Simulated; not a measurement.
```yaml
crystal:
  lattice:
    - [4.10695, 0.00000, 0.00000]
    - [0.00000, 4.10695, 0.00000]
    - [0.00000, 0.00000, 43.34550]
  atoms:
    - { symbol: Pb, position: [0.00000, 0.00000, 0.99396] }
    - { symbol: O, position: [0.50000, 0.50000, 0.00289] }
    - { symbol: Zr, position: [0.50000, 0.50000, 0.04926] }
    - { symbol: O, position: [0.50000, 0.00000, 0.05686] }
    - { symbol: O, position: [0.00000, 0.50000, 0.05686] }
    - { symbol: Pb, position: [0.00000, 0.00000, 0.09332] }
    - { symbol: O, position: [0.50000, 0.50000, 0.10293] }
    - { symbol: Zr, position: [0.50000, 0.50000, 0.14919] }
    - { symbol: O, position: [0.50000, 0.00000, 0.15671] }
    - { symbol: O, position: [0.00000, 0.50000, 0.15671] }
    - { symbol: Pb, position: [0.00000, 0.00000, 0.19339] }
    - { symbol: O, position: [0.50000, 0.50000, 0.20313] }
    - { symbol: Zr, position: [0.50000, 0.50000, 0.24938] }
    - { symbol: O, position: [0.50000, 0.00000, 0.25689] }
    - { symbol: O, position: [0.00000, 0.50000, 0.25689] }
    - { symbol: Pb, position: [0.00000, 0.00000, 0.29358] }
    - { symbol: O, position: [0.50000, 0.50000, 0.30334] }
    - { symbol: Zr, position: [0.50000, 0.50000, 0.34959] }
    - { symbol: O, position: [0.50000, 0.00000, 0.35710] }
    - { symbol: O, position: [0.00000, 0.50000, 0.35710] }
    - { symbol: Pb, position: [0.00000, 0.00000, 0.39379] }
    - { symbol: O, position: [0.50000, 0.50000, 0.40356] }
    - { symbol: Zr, position: [0.50000, 0.50000, 0.44981] }
    - { symbol: O, position: [0.50000, 0.00000, 0.45732] }
    - { symbol: O, position: [0.00000, 0.50000, 0.45732] }
    - { symbol: Pb, position: [0.00000, 0.00000, 0.49400] }
    - { symbol: O, position: [0.50000, 0.50000, 0.50377] }
    - { symbol: Zr, position: [0.50000, 0.50000, 0.55002] }
    - { symbol: O, position: [0.50000, 0.00000, 0.55754] }
    - { symbol: O, position: [0.00000, 0.50000, 0.55754] }
    - { symbol: Pb, position: [0.00000, 0.00000, 0.59423] }
    - { symbol: O, position: [0.50000, 0.50000, 0.60398] }
    - { symbol: Zr, position: [0.50000, 0.50000, 0.65020] }
    - { symbol: O, position: [0.50000, 0.00000, 0.65779] }
    - { symbol: O, position: [0.00000, 0.50000, 0.65779] }
    - { symbol: Pb, position: [0.00000, 0.00000, 0.69464] }
    - { symbol: O, position: [0.50000, 0.50000, 0.70414] }
    - { symbol: Zr, position: [0.50000, 0.50000, 0.75008] }
    - { symbol: O, position: [0.50000, 0.00000, 0.75860] }
    - { symbol: O, position: [0.00000, 0.50000, 0.75860] }
    - { symbol: Sr, position: [0.00000, 0.00000, 0.79466] }
    - { symbol: O, position: [0.50000, 0.50000, 0.80587] }
    - { symbol: Sn, position: [0.50000, 0.50000, 0.85147] }
    - { symbol: O, position: [0.50000, 0.00000, 0.85971] }
    - { symbol: O, position: [0.00000, 0.50000, 0.85971] }
    - { symbol: Sr, position: [0.00000, 0.00000, 0.89482] }
    - { symbol: O, position: [0.50000, 0.50000, 0.90597] }
    - { symbol: Sn, position: [0.50000, 0.50000, 0.95175] }
    - { symbol: O, position: [0.50000, 0.00000, 0.95890] }
    - { symbol: O, position: [0.00000, 0.50000, 0.95890] }
```

These are PBE (plane waves to 420 eV, PAW) values and carry that method's errors. Scalar-relativistic, without spin–orbit coupling; with elements this heavy it can move edges by tenths of an eV. Its k-point mesh 6×6×1, Fermi–Dirac width 0.01 eV.

**Question.** This cell holds two materials in layers. Name them, and give its gap.

**Answer.** A (001) superlattice of 8 unit cells of PbZrO3 and 2 of SrSnO3 (both in the cubic perovskite type), in-plane lattice that of SrSnO3; the cell holds Pb8O30Zr8Sr2Sn2 (PbZrO3 and SrSnO3 held in this type, which need not be the stable form; untilted, as the cell's symmetry holds it, where a distortion can lie lower; ending in P4mm with a mean c/a of 1.06, so no longer cubic).
strain of bulk PbZrO3 held on this lattice, in plane and along the normal: -1.90 %, then +1.22 %
PBE gap of the superlattice over the mesh and listed points off it: 0.96 eV
